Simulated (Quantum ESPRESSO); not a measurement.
## Input and output of a self-consistent single point for LaCu3Ni2 (P6/mmm, 6 atoms in the cell) (Quantum ESPRESSO)

Method: LDA (PZ), GBRV 1.5 ultrasoft (LDA) pseudopotentials (plane waves; Quantum ESPRESSO).

Input as run:

```fortran
&CONTROL
 calculation = 'scf'
 prefix = 'pwscf'
 outdir = './out'
 pseudo_dir = './'
 tprnfor = .true.
 tstress = .true.
/
&SYSTEM
 ibrav = 0
 nat = 6
 ntyp = 3
 ecutwfc = 50
 ecutrho = 400
 occupations = 'smearing'
 smearing = 'cold'
 degauss = 0.0073499
/
&ELECTRONS
 conv_thr = 1e-10
 mixing_beta = 0.7
/
ATOMIC_SPECIES
La   138.9055  la_lda_v1.uspp.F.UPF
Cu    63.5460  cu_lda_v1.2.uspp.F.UPF
Ni    58.6934  ni_lda_v1.4.uspp.F.UPF
CELL_PARAMETERS {angstrom}
   5.010199724     0.000000000     0.000000000
  -2.505099862     4.338960239     0.000000000
   0.000000000     0.000000000     4.047500000
ATOMIC_POSITIONS {angstrom}
La    0.000000000    0.000000000    0.000000000
Cu    2.505099862    0.000000000    2.023750000
Cu    1.252549931    2.169480120    2.023750000
Cu   -1.252549931    2.169480120    2.023750000
Ni    0.000000000    2.892640159    0.000000000
Ni    2.505099862    1.446320080    0.000000000
K_POINTS {automatic}
4 4 5  0 0 0
```

Log, with long lists cut:

```
     Message from routine setup:
     using ibrav=0 with symmetry is DISCOURAGED, use correct ibrav instead
     G-vector sticks info
     --------------------
     sticks:   dense  smooth     PW     G-vecs:    dense   smooth      PW
     Sum        2479    1237    361                80263    28355    4387

     bravais-lattice index     =            0
     lattice parameter (alat)  =       9.4679  a.u.
     unit-cell volume          =     593.7781 (a.u.)^3
     number of atoms/cell      =            6
     number of atomic types    =            3
     number of electrons       =       104.00
     number of Kohn-Sham states=           62
     kinetic-energy cutoff     =      50.0000  Ry
     charge density cutoff     =     400.0000  Ry
     scf convergence threshold =      1.0E-10
     mixing beta               =       0.7000
     number of iterations used =            8  plain     mixing
     Exchange-correlation=  SLA  PZ   NOGX NOGC
                           (   1   1   0   0   0   0   0)

     crystal axes: (cart. coord. in units of alat)
               a(1) = (   1.000000   0.000000   0.000000 )
               a(2) = (  -0.500000   0.866025   0.000000 )
               a(3) = (   0.000000   0.000000   0.807852 )

     reciprocal axes: (cart. coord. in units 2 pi/alat)
               b(1) = (  1.000000  0.577350 -0.000000 )
               b(2) = (  0.000000  1.154701  0.000000 )
               b(3) = (  0.000000 -0.000000  1.237850 )

     ./la_lda_v1.uspp.F.UPF
     Pseudo is Ultrasoft + core correction, Zval = 11.0
     Using radial grid of  995 points,  8 beta functions with:
     Q(r) pseudized with  8 coefficients,  rinner =    1.700   1.700   1.700
                                                       1.700   1.700   1.700
                                                       1.700

     ./cu_lda_v1.2.uspp.F.UPF
     Pseudo is Ultrasoft + core correction, Zval = 19.0
     Using radial grid of  867 points,  6 beta functions with:
     Q(r) pseudized with  8 coefficients,  rinner =    1.150   1.150   1.150
                                                       1.150   1.150

     ./ni_lda_v1.4.uspp.F.UPF
     Pseudo is Ultrasoft + core correction, Zval = 18.0
     Using radial grid of  865 points,  6 beta functions with:
     Q(r) pseudized with 10 coefficients,  rinner =    0.980   0.980   0.980
                                                       0.980   0.980

     atomic species   valence    mass     pseudopotential
     La               11.00   138.90550     La( 1.00)
     Cu               19.00    63.54600     Cu( 1.00)
     Ni               18.00    58.69340     Ni( 1.00)

     24 Sym. Ops., with inversion, found

   Cartesian axes

     site n.     atom                  positions (alat units)
         1        La     tau(   1) = (   0.0000000   0.0000000   0.0000000  )
         2        Cu     tau(   2) = (   0.5000000   0.0000000   0.4039260  )
         3        Cu     tau(   3) = (   0.2500000   0.4330127   0.4039260  )
         4        Cu     tau(   4) = (  -0.2500000   0.4330127   0.4039260  )
         5        Ni     tau(   5) = (   0.0000000   0.5773503   0.0000000  )
         6        Ni     tau(   6) = (   0.5000000   0.2886751   0.0000000  )

     number of k points=    12  Marzari-Vanderbilt smearing, width (Ry)=  0.0073
                       cart. coord. in units 2pi/alat
        k(    1) = (   0.0000000   0.0000000   0.0000000), wk =   0.0250000
        k(    2) = (   0.0000000   0.0000000   0.2475701), wk =   0.0500000
        k(    3) = (   0.0000000   0.0000000   0.4951402), wk =   0.0500000
   [... 9 lines left out ...]

     Dense  grid:    80263 G-vectors     FFT dimensions: (  64,  64,  50)

     Smooth grid:    28355 G-vectors     FFT dimensions: (  45,  45,  36)

     Initial potential from superposition of free atoms

     starting charge      96.9713, renormalised to     104.0000

     negative rho (up, down):  9.091E-02 0.000E+00

     Self-consistent Calculation

     iteration #  1     ecut=    50.00 Ry     beta= 0.70
     Davidson diagonalization with overlap
     ethr =  1.00E-02,  avg # of iterations =  3.6

     total energy              =   -1724.13515758 Ry
     estimated scf accuracy    <     339.55561824 Ry

     iteration #  2     ecut=    50.00 Ry     beta= 0.70
     Davidson diagonalization with overlap
     ethr =  1.00E-02,  avg # of iterations =  6.1

     total energy              =   -2047.42017956 Ry
     estimated scf accuracy    <     501.05773461 Ry

     iteration #  3     ecut=    50.00 Ry     beta= 0.70
     Davidson diagonalization with overlap
     ethr =  1.00E-02,  avg # of iterations =  2.7

     total energy              =   -2030.18403511 Ry
     estimated scf accuracy    <     150.14059921 Ry

   [... 28 blocks of this kind left out ...]

     iteration # 32     ecut=    50.00 Ry     beta= 0.70
     Davidson diagonalization with overlap
     ethr =  5.38E-13,  avg # of iterations =  4.8

     negative rho (up, down):  5.937E-02 0.000E+00

     total energy              =   -1999.35348804 Ry
     estimated scf accuracy    <          1.9E-10 Ry

     iteration # 33     ecut=    50.00 Ry     beta= 0.70
     Davidson diagonalization with overlap
     ethr =  1.86E-13,  avg # of iterations =  1.8

     negative rho (up, down):  5.937E-02 0.000E+00

     End of self-consistent calculation

          k = 0.0000 0.0000 0.0000 (  3533 PWs)   bands (ev):

   -96.6614 -96.6517 -96.6517 -86.6760 -86.6740 -54.5396 -54.5197 -54.5197
   -54.4788 -54.4759 -54.4684 -54.4684 -54.4456 -54.4456 -47.5797 -47.5781
   -47.4973 -47.4973 -47.4825 -47.4825 -16.7793  -0.5943  -0.5943  -0.3477
   [... 5 lines left out ...]

          k = 0.0000 0.0000 0.2476 (  3587 PWs)   bands (ev):

   -96.6614 -96.6517 -96.6517 -86.6761 -86.6740 -54.5397 -54.5197 -54.5197
   -54.4786 -54.4759 -54.4685 -54.4685 -54.4456 -54.4456 -47.5802 -47.5779
   -47.4971 -47.4971 -47.4826 -47.4826 -16.7689  -0.5792  -0.5792  -0.5300
   [... 5 lines left out ...]

   [... 10 blocks of this kind left out ...]

     the Fermi energy is    15.3865 ev

!    total energy              =   -1999.35348804 Ry
     estimated scf accuracy    <          1.1E-11 Ry
     smearing contrib. (-TS)   =      -0.00053375 Ry
     internal energy E=F+TS    =   -1999.35295429 Ry

     The total energy is F=E-TS. E is the sum of the following terms:
     one-electron contribution =   -1482.88433692 Ry
     hartree contribution      =     800.57964878 Ry
     xc contribution           =    -233.81425141 Ry
     ewald contribution        =   -1083.23401475 Ry

     convergence has been achieved in  33 iterations

     negative rho (up, down):  5.937E-02 0.000E+00

     Forces acting on atoms (cartesian axes, Ry/au):

     atom    1 type  1   force =     0.00000000    0.00000000    0.00000000
   [... zero for the other atoms too ...]

     Total force =     0.000000     Total SCF correction =     0.000000

     negative rho (up, down):  5.937E-02 0.000E+00
          total   stress  (Ry/bohr**3)                   (kbar)     P=      -78.33
  -0.00057711   0.00000000   0.00000000          -84.90        0.00        0.00
   0.00000000  -0.00057711  -0.00000000            0.00      -84.90       -0.00
   0.00000000  -0.00000000  -0.00044318            0.00       -0.00      -65.19

   JOB DONE.
```

The run converged in 33 iterations.

The starting cell comes from a database of computed structures (which also holds hypothetical and non-ambient phases and stackings), without a prior relaxation at this level. Spin polarisation is off. With a pressure of about -8 GPa the cell is away from its equilibrium volume at this level.

Cost on one core of a shared machine: roughly 5 min.
